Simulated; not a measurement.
**CrO2 (P4₂/mnm, No. 136; start mp-21395)**

These are r²SCAN (plane waves, PAW) values and carry that method's errors.

Run with plane-wave cutoff 560 eV, 12×12×20 k mesh (along the axes of the cell as run), Fermi–Dirac smearing 0.05 eV, spin-polarised start, scalar-relativistic PAW data made under PBE.

Cell (relaxed with PBEsol):

```xyz
6
Lattice="4.3918 0.0000 0.0000 0.0000 4.3924 0.0000 0.0000 0.0000 2.8875" Properties=species:S:1:pos:R:3 pbc="T T T"
Cr     2.1959     2.1962     1.4438
Cr     0.0000     0.0000     0.0000
O      3.5276     0.8638     1.4438
O      0.8642     3.5286     1.4438
O      1.3317     1.3324     0.0000
O      3.0600     3.0599     0.0000
```

For CrO2 (P4₂/mnm, No. 136; start mp-21395), the magnetic moment (largest site, within a sphere) is 1.82 μB.

Note: the magnetic order (ferromagnetic) was assumed, not searched for or taken from measurement; cell and atoms aren't relaxed at this level (largest force component 0.09 eV/Å, pressure 4.0 GPa).

Moments are spin moments.

Computed values are for the static lattice.

Cost on a shared machine: around 10 core-minutes (rough).

A start named mp-… is a Materials Project structure, which can be a computed phase never made.
